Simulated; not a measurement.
Y, response to strain

Take Y in the hcp (Mg type) structure (space group P6_3/mmc, No. 194; a = 3.6523 Å, c = 5.7029 Å; relaxed with 0.1 eV smearing) as the base. Axes: x lies along a and z along c of the hexagonal cell.

Strains are applied to the cell and any free atomic positions relax.

Method: PBE (plane waves to 420 eV, PAW, no SOC).

Notes on the quantities. pressure: mean of the normal stresses, compression positive; energy relative to the base: free energy F.

| variant | pressure | largest internal atomic displacement | energy relative to the base |
|---|---|---|---|
| base | 0.0 GPa | – | 0 meV/atom |
| uniaxial strain ε_xx = −3.00 % | 1.3 GPa | 0.019 Å | +7.2 meV/atom |
| uniaxial strain ε_xx = −2.50 % | 1.1 GPa | 0.016 Å | +5.0 meV/atom |
| uniaxial strain ε_xx = −2.00 % | 0.8 GPa | 0.014 Å | [?] |
| uniaxial strain ε_xx = −1.50 % | 0.6 GPa | 0.011 Å | +1.8 meV/atom |
| uniaxial strain ε_xx = +0.50 % | [?] | – | +0.2 meV/atom |
| uniaxial strain ε_xx = +1.50 % | -0.6 GPa | 0.011 Å | +1.7 meV/atom |
| uniaxial strain ε_xx = +2.00 % | -0.8 GPa | 0.014 Å | +3.0 meV/atom |
| uniaxial strain ε_xx = +2.50 % | -1.0 GPa | 0.015 Å | [?] |
| uniaxial strain ε_xx = +3.00 % | -1.1 GPa | 0.019 Å | [?] |

Task: What belongs in the blanks?

Result: 
- uniaxial strain ε_xx = −2.00 %, energy relative to the base: +3.2 meV/atom
- uniaxial strain ε_xx = +0.50 %, pressure: -0.2 GPa
- uniaxial strain ε_xx = +2.50 %, energy relative to the base: +4.6 meV/atom
- uniaxial strain ε_xx = +3.00 %, energy relative to the base: +6.5 meV/atom

Stability against distortions was not tested. The final runs are not spin-polarised.

The program is an electronic-structure code.
